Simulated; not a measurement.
# ZnSnP2 (I-42d, No. 122; start mp-4175): properties by level of theory

| level (code) | lattice constant a (Å) | lattice parameter c (Å) | bulk modulus B0 (GPa) | cohesive energy (eV/atom) |
|---|---|---|---|---|
| PBE | 5.703 | [?] | 65.1 | 3.02 |
| PBEsol | [?] | 11.283 | 73.2 | 3.42 |
| r²SCAN | [?] | 11.327 | 73.4 | [?] |

Question: Fill in the missing entries.

Answer: 
- PBE, lattice parameter c (Å): 11.435
- PBEsol, lattice constant a (Å): 5.621
- r²SCAN, lattice constant a (Å): 5.651
- r²SCAN, cohesive energy (eV/atom): 3.15

Caveats: the bulk modulus is −V dP/dV from two relaxed cells at ±2 % in volume (PBE, PBEsol, r²SCAN); the relaxation could not lower the start's symmetry, so the cell can be a saddle point above a distorted one (PBE, PBEsol, r²SCAN). The program's density-functional and Hartree–Fock values are scalar-relativistic unless marked +SOC, with PAW data made under PBE.

Computed values are for the static lattice.

A start named mp-… is a Materials Project structure, which can be a computed phase never made.
